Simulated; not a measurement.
Consider a (001) superlattice of 6 layers of MgO and 6 of ScN (both in the rock salt type), in-plane lattice that of MgO strained by -2 %; the cell holds Mg6O6Sc6N6.

All values below come from PBE (plane waves to 420 eV, PAW). Spin–orbit coupling is left out; PBE gaps are too small against experiment. Its k-point mesh 11×11×1, Fermi–Dirac width 0.01 eV.

Problem. Predict its period and gap.

Solution. 
- period: 27.21 Å
- in-plane lattice vector: 2.948 Å
- strain of bulk MgO held on this lattice, in plane and along the normal: -2.00 %, then +1.44 %
- PBE gap of the superlattice over the mesh and listed points off it: under 0.05 eV. ScN, whose own lattice is wider than MgO's, is strongly compressed in plane here, and bulk ScN held on this lattice has no gap in PBE either (its bands overlap by 0.4 eV on the mesh). PBE's too small gaps can add to the closing
